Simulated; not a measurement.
Input:

End structure of a constructed model of the (111)A surface of zinc-blende GaP (in the relaxation 2 Ga–P bonds formed), Ga-terminated, 2x2 P adatom started at T1 (atop a Ga), which moved to the threefold site over a second-layer P and binds to three Ga (bottom of the slab: 3 H on 4 bottom sites):

```yaml
crystal:
  lattice:
    - [7.78845, 0.00000, 0.00000]
    - [-3.89423, 6.74500, 0.00000]
    - [0.00000, 0.00000, 30.50000]
  atoms:
    - { symbol: P, position: [0.00139, 0.99800, 0.31943] }
    - { symbol: P, position: [0.49661, 0.99800, 0.31943] }
    - { symbol: P, position: [0.00135, 0.50270, 0.31938] }
    - { symbol: P, position: [0.49982, 0.49964, 0.30585] }
    - { symbol: Ga, position: [0.34431, 0.18862, 0.34076] }
    - { symbol: Ga, position: [0.83314, 0.16627, 0.34205] }
    - { symbol: Ga, position: [0.34427, 0.65511, 0.34077] }
    - { symbol: Ga, position: [0.81084, 0.65511, 0.34077] }
    - { symbol: P, position: [0.33333, 0.16667, 0.41927] }
    - { symbol: P, position: [0.83333, 0.16667, 0.41927] }
    - { symbol: P, position: [0.33333, 0.66667, 0.41927] }
    - { symbol: P, position: [0.83333, 0.66667, 0.41927] }
    - { symbol: Ga, position: [0.16667, 0.33333, 0.44533] }
    - { symbol: Ga, position: [0.66667, 0.33333, 0.44533] }
    - { symbol: Ga, position: [0.16667, 0.83333, 0.44533] }
    - { symbol: Ga, position: [0.66667, 0.83333, 0.44533] }
    - { symbol: P, position: [0.15593, 0.32750, 0.52306] }
    - { symbol: P, position: [0.67157, 0.32750, 0.52306] }
    - { symbol: P, position: [0.16634, 0.83269, 0.52545] }
    - { symbol: P, position: [0.67157, 0.84314, 0.52305] }
    - { symbol: Ga, position: [0.00148, 0.99756, 0.55371] }
    - { symbol: Ga, position: [0.49608, 0.99756, 0.55371] }
    - { symbol: Ga, position: [0.00143, 0.50286, 0.55371] }
    - { symbol: Ga, position: [0.49969, 0.49938, 0.53681] }
    - { symbol: P, position: [0.00509, 0.99359, 0.63547] }
    - { symbol: P, position: [0.48850, 0.99359, 0.63547] }
    - { symbol: P, position: [0.00509, 0.51018, 0.63547] }
    - { symbol: P, position: [0.49961, 0.49922, 0.61014] }
    - { symbol: Ga, position: [0.36095, 0.22190, 0.65763] }
    - { symbol: Ga, position: [0.83288, 0.16577, 0.64153] }
    - { symbol: Ga, position: [0.36089, 0.63766, 0.65765] }
    - { symbol: Ga, position: [0.77677, 0.63766, 0.65765] }
    - { symbol: H, position: [0.99874, 0.00055, 0.27273] }
    - { symbol: H, position: [0.50181, 0.00055, 0.27273] }
    - { symbol: H, position: [0.99863, 0.49727, 0.27268] }
    - { symbol: P, position: [0.49951, 0.49902, 0.71311] }
```

Model: 36-atom slab, 14.2 Å thick at the start with caps and adatoms, 3x3x1 mesh, Fermi-Dirac 0.025 eV, dipole correction, 8 atoms held, the rest relaxed; held to the start's symmetry, so lower structures may exist; no spin, no spin-orbit, no U. In PBE it lies 0.03 eV a 1x1 cell over the lowest computed structure of the same composition (2x2 P adatom at T1, spin-polarised start).

Problem. Estimate the gap of the slab on its k-mesh that PBE returns for this input.

Solution. 0.69 eV

Problem. Estimate the highest filled level below the top vacuum level that PBE returns for this input.

Solution. 5.21 eV
